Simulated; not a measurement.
Input for (SrO)3/(MgS)5 rock salt (001) superlattice on SrO:

Input:
```yaml
crystal:
  lattice:
    - [3.673594636, 0.0, 0.0]
    - [0.0, 3.673594636, 0.0]
    - [0.0, 0.0, 21.078924378]
  atoms:
    - { symbol: Sr, position: [0.0, 0.0, 0.002300586] }
    - { symbol: O, position: [0.5, 0.5, -0.001817552] }
    - { symbol: Sr, position: [0.5, 0.5, 0.124238437] }
    - { symbol: O, position: [0.0, 0.0, 0.124238437] }
    - { symbol: Sr, position: [0.0, 0.0, 0.246176289] }
    - { symbol: O, position: [0.5, 0.5, 0.250294427] }
    - { symbol: Mg, position: [0.5, 0.5, 0.367882006] }
    - { symbol: S, position: [0.0, 0.0, 0.378884313] }
    - { symbol: Mg, position: [0.0, 0.0, 0.501436919] }
    - { symbol: S, position: [0.5, 0.5, 0.498578416] }
    - { symbol: Mg, position: [0.5, 0.5, 0.624238438] }
    - { symbol: S, position: [0.0, 0.0, 0.624238438] }
    - { symbol: Mg, position: [0.0, 0.0, 0.747039956] }
    - { symbol: S, position: [0.5, 0.5, 0.749898459] }
    - { symbol: Mg, position: [0.5, 0.5, 0.880594869] }
    - { symbol: S, position: [0.0, 0.0, 0.869592562] }
basis:
  ecutwfc: 500
  ecutrho_ratio: 4
  xc_grid: 4
kpoints:
  mp_grid: { grid: [7, 7, 1] }
hamiltonian:
  xc: r2scan
  dispersion: none
  pseudopotentials: { kind: paw }
scf:
  n_extra_bands: 13
  occupations: { method: fermi_dirac, width: 0.01 }
  convergence: { dr2_threshold: 0.000000001 }
output:
  eigenstates:
    kpoints:
      - [0, 0, 0]
      - [0, 0, 0.5]
      - [0.5, 0.5, 0]
      - [0.5, 0, 0]
      - [0, 0.5, 0]
    e_range: [-4, 6]
    localisation: true
  eigenvalues: true
```

Computed with r2SCAN (plane waves to 500 eV, PAW). No spin–orbit coupling. Its k-point mesh 7×7×1, Fermi–Dirac width 0.01 eV.

Task: What does the end of the output print (band table and long remarks left out, numbers rounded to eight decimals)?

Result: 
```
SCF converged after 10 iterations
Free energy (F): -26558.538681 eV
Harris-Foulkes:  -26558.538681 eV  (|F-HF|=1.86e-10)
Internal energy: -26558.538681 eV  (E = F + TS)
E sigma→0 (E₀):  -26558.538681 eV
Fermi energy:    8.267607 eV
--- Per-component energies (eV) ---
  E_band       = -1991.336542
  E_kinetic    = 2192.615594
  E_local      = -11032.009179  (includes V_loc(G=0)·N_el)
  E_nonlocal   = 1364.333904
  E_hartree    = 3709.490111
  E_xc         = -1319.360336
  E_vxc        = -1538.908080  (∫ρ·V_xc dr)
  E_paw        = -13156.760230  (= ΣΔE_a)
  E_vpaw       = -480.815663  (= ΣTr[D̂ρ^β])
  E_aug_tail   = 0.002937  (compensation charges beyond the density's cutoff)
  E_vtau       = 84.463044  (kinetic-family band-sum trace: ∫τ·v_τ [+ j·A + Jᵃ·Aᵃ] dr)
  E_ewald      = -8315.637676
  E_core_change = -1.213807  (= ΣΔE_core)
  E_smearing   = 0.000000  (= −TS)
  E_closure    = 0.000000  (closes the sum)
  Σ components = -26558.538681   (vs F -26558.538681, Δ=0.00e0)
```

Cost: roughly 30 core-seconds.
